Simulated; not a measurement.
How far PBE and PBEsol part for CaO, holes 5.0×10^20 cm⁻³

The reference is CaO in the rock salt structure (space group Fm-3m, No. 225; a = 4.8308 Å).

(Cell as relaxed with PBE.)

Levels (PAW): PBE (420 eV, no SOC); PBEsol (420 eV, spin-orbit coupling left out).

Each level relaxes its own structure.

```
base                        PBE      PBEsol
-------------------  ----------  ----------
volume per atom        14.09 Å³    13.54 Å³
lattice parameter a  9.129 bohr  9.009 bohr
band gap                3.66 eV     3.54 eV
```

Modification: holes 5.0×10^20 cm⁻³, on a uniform background at fixed cell.

```json
[
 {"quantity": "Fermi level relative to the doped band's edge (positive inside the band; to 0.05 eV)", "PBE": "+0.05 eV", "PBEsol": "(withheld)"},
 {"quantity": "shift of the gap caused by the change", "PBE": "+0.03 eV", "PBEsol": "(withheld)"},
 {"quantity": "gap character", "PBE": "indirect, Γ → X", "PBEsol": "(withheld)"}
]
```

Given the PBE results, estimate those of PBEsol.


- Fermi level relative to the doped band's edge (positive inside the band; to 0.05 eV), PBEsol: +0.05 eV
- shift of the gap caused by the change, PBEsol: +0.03 eV
- gap character, PBEsol: indirect, Γ → X

The two agree on the Fermi level from band edge, shift of the gap caused by the change and gap character. Neither level is exact; PBEsol is the comparison here, not a measurement.

Carriers are added with a uniform compensating background; total energy and stress of such cells depend on the potential's zero and are not compared; many-body gap narrowing is missing at this level. No phonon test of stability was made.
